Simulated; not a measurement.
Starting structure for a constructed model of the (110) surface of bcc Ta, a pseudomorphic layer of Cu in the host's stacking (bottom of the slab: a bare face, its two planes held).

```xyz
7
Lattice="2.8744 0.0000 0.0000 -0.9581 2.7100 0.0000 0.0000 0.0000 30.5000" Properties=species:S:1:pos:R:3 pbc="T T T"
Ta     0.9581     1.3550     8.0499
Ta     0.0000     0.0000    10.3968
Ta     0.9581     1.3550    12.7437
Ta     0.0000     0.0000    15.0906
Ta     0.9581     1.3550    17.4375
Ta     0.0000     0.0000    19.7845
Cu     0.9581     1.3550    22.4501
```

Computed with PBE (plane waves to 420 eV, PAW).

Slab: 7 atoms, 14.4 Å thick at the start; k 14x14x1, smearing 0.1 eV, dipole-corrected; 2 atoms held, the rest relaxed; held to the start's symmetry, so lower structures may exist; no spin, no spin-orbit, no U. Held atoms (counted from 1): 1, 2.

Task: Which atoms move most when this structure relaxes, how far, and what energy is gained?

Result: the energy falls by 0.61 eV. It is one candidate, not shown to be the stable structure of the face. Moves over a fifth of the largest (Å, atoms counted from 1):

| atom | Δx | Δy | Δz |
|---|---|---|---|
| Cu7 | 0.00 | 0.00 | -0.71 |

Path of the relaxation:

| step | E − E_final (eV) | largest force component (eV/Å) |
|---|---|---|
| 1 | 0.610 | 1.241 |
| 2 | 0.266 | 1.110 |
| 3 | 0.066 | 0.401 |
| 4 | 0.012 | 0.110 |
| 5 | 0.001 | 0.029 |
| 6 | 0.000 | 0.014 |
